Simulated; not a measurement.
## Cs2AgBiBr6, response to strain

Base system: Cs2AgBiBr6 (space group Fm-3m, No. 225; a = 11.4791 Å). Axes: x, y, z lie along the cube axes.

Strains are applied to the cell and any free atomic positions relax; under biaxial strain the out-of-plane vector relaxes too.

Calculations: Kohn–Sham DFT with the PBE functional, run with PAW and 420 eV plane waves, spin-orbit coupling left out.

| biaxial strain, plane normal [001], relaxed out of plane (%) | out-of-plane strain (%) |
|---|---|
| -3 | 3.17 |
| -2.25 | ? |
| -1.5 | 1.48 |
| -0.75 | 0.71 |
| 0 | 0.00 |

Task: Fit ε⊥ = −νε + γε² (strains in %) to the rows shown and predict the withheld row.

Result: Least squares on the printed values gives ν = 0.91 (the biaxial Poisson response) and γ = 0.048 (largest residual 0.00 %); this predicts 2.30 %, and the run gives 2.34 %, 0.04 higher.

No phonon test of stability was made.
